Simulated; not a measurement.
Levels about the gap of amorphous Si30N40H6 (76 atoms in a cell of 820 Å³, 2.85 g/cm³; zone centre alone, so wide bands show as single levels with stretches between that a denser mesh fills), at the geometry that PBE relaxed, where it gives -0.4 GPa on a denser mesh. The participation number counts the atoms over which a state spreads; weights are charges in smoothed Voronoi cells. The levels come from a single point, so bond lengths are those of that geometry. Method of the levels: r2SCAN, scalar-relativistic without spin-orbit coupling. Sampling: the zone centre alone; Fermi-Dirac width 0.01 eV; collinear spin, started from moments on atoms (the moments died out). The usual formal charges leave 6 electrons over, so the level spacing at the Fermi energy parts defect or band states and needn't be the band gap. At PBE the levels at the filled edge of the gap are localised (band-tail or defect states), and the nearest spread-out levels lie 2.5 eV apart at the zone centre.

Preparation: random packing, a CHGNet melt and quench, and a DFT relaxation. N atoms were pushed apart under 1.9 Å during the dynamics, to hinder bonds among them. The hot cell started wider than the set density and was brought back towards it in steps. It is the lowest in DFT energy of 2 quenches. It is a model cell: composition and starting density were chosen by hand, and all elements were melted together. No dispersion term was used. Its density started from a set value of 2.85 and ended at 2.85 g/cm³. The quench (nominally 500 K/ps over its main leg) was far faster than any real one, so the model tends to hold more defects than a real film. A cell of this size samples the disorder only roughly. The volume was held where the preparation left it, at a PBE pressure of -0.4 GPa (tension). Stress components on the final sampling reach 7.1 GPa.

```json
[
 {"E - E(highest filled), eV": "-0.66", "filling": "filled", "spin": "dn", "participation number": "13.5", "largest on": "N, 3 neighbours", "weight N": "0.82", "weight Si": "0.14", "weight H": "0.04"},
 {"E - E(highest filled), eV": "-0.60", "filling": "filled", "spin": "up", "participation number": "10.4", "largest on": "N, 3 neighbours", "weight N": "0.80", "weight Si": "0.16", "weight H": "0.04"},
 {"E - E(highest filled), eV": "-0.60", "filling": "filled", "spin": "dn", "participation number": "10.4", "largest on": "N, 3 neighbours", "weight N": "0.80", "weight Si": "0.16", "weight H": "0.04"},
 {"E - E(highest filled), eV": "-0.34", "filling": "filled", "spin": "up", "participation number": "17.2", "largest on": "N, 3 neighbours", "weight N": "0.66", "weight Si": "0.32", "weight H": "0.02"},
 {"E - E(highest filled), eV": "-0.34", "filling": "filled", "spin": "dn", "participation number": "17.2", "largest on": "N, 3 neighbours", "weight N": "0.66", "weight Si": "0.32", "weight H": "0.02"},
 {"E - E(highest filled), eV": "0.00", "filling": "filled", "spin": "dn", "participation number": "9.1", "largest on": "Si, 4 neighbours", "weight N": "0.52", "weight Si": "0.45", "weight H": "0.04"},
 {"E - E(highest filled), eV": "0.00", "filling": "filled", "spin": "up", "participation number": "9.1", "largest on": "Si, 4 neighbours", "weight N": "0.52", "weight Si": "0.45", "weight H": "0.04"},
 {"E - E(highest filled), eV": "2.59", "filling": "empty", "spin": "dn", "participation number": "15.2", "largest on": "Si, 4 neighbours", "weight N": "0.45", "weight Si": "0.49", "weight H": "0.06"},
 {"E - E(highest filled), eV": "2.59", "filling": "empty", "spin": "up", "participation number": "15.2", "largest on": "Si, 4 neighbours", "weight N": "0.45", "weight Si": "0.49", "weight H": "0.06"},
 {"E - E(highest filled), eV": "2.96", "filling": "empty", "spin": "up", "participation number": "25.8", "largest on": "Si, 4 neighbours", "weight N": "0.38", "weight Si": "0.55", "weight H": "0.07"},
 {"E - E(highest filled), eV": "2.96", "filling": "empty", "spin": "dn", "participation number": "25.8", "largest on": "Si, 4 neighbours", "weight N": "0.38", "weight Si": "0.55", "weight H": "0.07"},
 {"E - E(highest filled), eV": "3.21", "filling": "empty", "spin": "up", "participation number": "34.1", "largest on": "Si, 4 neighbours", "weight N": "0.46", "weight Si": "0.51", "weight H": "0.03"},
 {"E - E(highest filled), eV": "3.21", "filling": "empty", "spin": "dn", "participation number": "34.1", "largest on": "Si, 4 neighbours", "weight N": "0.46", "weight Si": "0.51", "weight H": "0.03"},
 {"E - E(highest filled), eV": "3.25", "filling": "empty", "spin": "dn", "participation number": "36.0", "largest on": "Si, 4 neighbours", "weight N": "0.41", "weight Si": "0.56", "weight H": "0.02"}
]
```

The list is cut at both ends, so its first and last levels stand without their equal partners of the other spin. Most localised among these is the filled level at +0.00 eV, which spreads over about 9 atoms and is largest on a Si atom, which has 4 neighbours (N 1.79 Å, N 1.79 Å, N 1.95 Å, N 2.19 Å).
